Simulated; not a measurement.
Base system: SrTiO3 in the cubic perovskite structure (space group Pm-3m, No. 221; a = 3.891 Å). Axes: x, y, z lie along the cube axes.

Level of theory: PBEsol, PAW, cutoff 420 eV, spin-orbit coupling left out.

A first run, uniaxial strain ε_xx = −1.09 %, gives secant values C11 ≈ 370 GPa and C12 ≈ 110 GPa from its stress. A second run applies biaxial strain +1.40 %, plane normal [001], relaxed out of plane.

Question: What does linear elasticity predict for −ε⊥/ε∥ in the second run, and what does the run give?

Answer: Linear elasticity: 2 C12/C11 = 0.59. The run gives 0.57; the two agree within the rounding of C11 and C12.

Stability against distortions was not tested. All final runs are without spin polarisation. Many cubic perovskites are stable only at high temperature; tilts and polar distortions were not tested.
